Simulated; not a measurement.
Unnamed-code run on LuFe₂B₂ (I4mm, 5 atoms in the cell): self-consistent single point.

Method of the run: PBEsol, default PAW files made with PBE (plane waves; the unnamed code).

The change in words: lattice scaled by 0.98; kpoints.mp_grid.grid: 8 8 8 → 10 10 10; scf.occupations.width: 0.1 eV → 0.05 eV. Reference geometry:
```
CELL_PARAMETERS angstrom
     -1.71407     1.71407     4.63813
      1.71407    -1.71407     4.63813
      1.71407     1.71407    -4.63813
ATOMIC_POSITIONS crystal
  Lu 0.00539 0.00539 0.00000
  Fe 0.75000 0.25000 0.50000
  Fe 0.25000 0.75000 0.50000
  B  0.60630 0.60630 0.00000
  B  0.39370 0.39370 0.00000
```
Moments meant for the start (each program seeds them in its own way; μB, in the order of the atoms Lu Fe Fe B B): 0.0 4.0 4.0 0.0 0.0.

Reference input (self-consistent single point, DFT, PBEsol, plane waves, default PAW files made with PBE): basis.ecutwfc = 420 eV; kpoints.mp_grid.grid = 8 8 8; hamiltonian.xc = pbesol; hamiltonian.pseudopotentials = {kind: paw} (the program's default PAW files); magnetization.spin_polarized = true; scf.occupations.method = fermi_dirac; scf.occupations.width = 0.1 eV. This run's input differs from it in these lines:

Unnamed-code input:
```diff
@@ -3,5 +3,5 @@
   lattice:
-    - [-1.714067, 1.714067, 4.638129]
-    - [1.714067, -1.714067, 4.638129]
-    - [1.714067, 1.714067, -4.638129]
+    - [-1.679786, 1.679786, 4.545366]
+    - [1.679786, -1.679786, 4.545366]
+    - [1.679786, 1.679786, -4.545366]
   atoms:
@@ -15,3 +15,3 @@
 kpoints:
-  mp_grid: { grid: [8, 8, 8] }
+  mp_grid: { grid: [10, 10, 10] }
 hamiltonian:
@@ -22,3 +22,3 @@
 scf:
-  occupations: { method: fermi_dirac, width: 0.1 eV }
+  occupations: { method: fermi_dirac, width: 0.05 eV }
 output:
```

The program printed (abridged):

```
SCF iter   1: F=—  HF=-23826.611851 eV  |F-HF|=—  |Δ(HF+E_count)|=         —  Δρ=3.04e-1 (↑3.04e-1 ↓6.80e-2)  dr2=3.71e1  dr2_m=1.41e1  M=2.998 μB ∫|m|=3.382 μB  β_m=0.30  ethr=3.10e-3  ⟨swp⟩=6.0  Hψ=39829  notcnv=0  defer=5
Mixer restart at iter 1: flushing history
all-band conjugate gradients solve this SCF's bands
preconditioner: auto → Kerker (q_TF=auto, 2.823 Å⁻¹)
   [... lines left out ...]
SCF iter  14: F=—  HF=-23817.082964 eV  |F-HF|=—  |Δ(HF+E_count)|=   2.31e-8  Δρ=5.47e-6 (↑3.52e-6 ↓5.47e-6)  dr2=4.19e-8  dr2_m=6.18e-10  M=2.673 μB ∫|m|=3.138 μB  β_m=0.95  ethr=3.49e-10  ⟨swp⟩=2.3  Hψ=15179  notcnv=0  defer=689
SCF iter  15: F=-23817.082964 eV  HF=-23817.082964 eV  |F-HF|=8.99e-10  |Δ(HF+E_count)|=   1.82e-9  Δρ=7.86e-7 (↑7.12e-7 ↓7.86e-7)  dr2=7.91e-10  dr2_m=1.61e-12  M=2.673 μB ∫|m|=3.138 μB  ethr=6.65e-11  ⟨swp⟩=12.0  Hψ=53020  notcnv=0
SCF 1 converged in 15 iterations: F = -23817.082964 eV  dr2 = 7.91e-10
Magnetization: 2.6729 μB (32.8365 up, 30.1635 down)
Absolute magnetization: 3.1411 μB (∫|ρ↑−ρ↓|, with the PAW one-centre terms)
Spin contamination: 0.1024 ħ² per cell (⟨S²⟩ above its minimum at these occupations)
Per-site moments (μB): [-0.0141, 1.3581, 1.3581, -0.0601, -0.0602]
Free energy (F): -23817.082964 eV
Internal energy: -23817.059240 eV  (E = F + TS)
E sigma→0 (E₀):  -23817.071102 eV
Entropy (-TS):   -0.023725 eV (-4.745 meV/atom)
Fermi energy:    18.902678 eV
--- Forces (eV/Å), atoms counted from 1 ---
  atom   1  Lu     0.00000000     0.00000000    -0.73127734
   [... lines left out ...]
  atom   5  B     -0.00000000    -0.00000000    -0.15880595
--- Stress (GPa, compression-positive) ---
       10.311799       0.000000      -0.000000
        0.000000      10.311799      -0.000000
       -0.000000       0.000000       5.090038
  P = ⅓ Tr σ = 8.5712 GPa (85.712 kbar)
  The stress holds the Pulay correction. Without it, at fixed plane waves, as pw.x and ABINIT print it: P = 8.4152 GPa
```

The run converged in 15 iterations. Against the reference run the free energy rises by 13.5 meV/atom, the pressure goes from -4.69 to 8.57 GPa, the largest force goes from 0.629 to 0.731 eV/Å and the size of the net moment moves little (0.56 to 0.53 μB/atom). About half of the rise in free energy comes from the narrower smearing, not from the compression: the energy extrapolated to zero smearing goes only from -23817.104 to -23817.071 eV per cell.

The starting cell comes from a database of computed structures (which also holds hypothetical and non-ambient phases and stackings), without a prior relaxation at this level. Its lattice was rescaled by up to half a per cent. One atom was moved a little off its site on purpose. For this run, on top of that: lattice scaled by 0.98. The magnetic order is the one reached from the typed start; others were not searched systematically. With a pressure of about 9 GPa the cell is away from its equilibrium volume at this level. The unnamed code's pressure includes its estimate of the finite-basis (Pulay) stress.

Cost on one core of a shared machine: roughly 2 min.
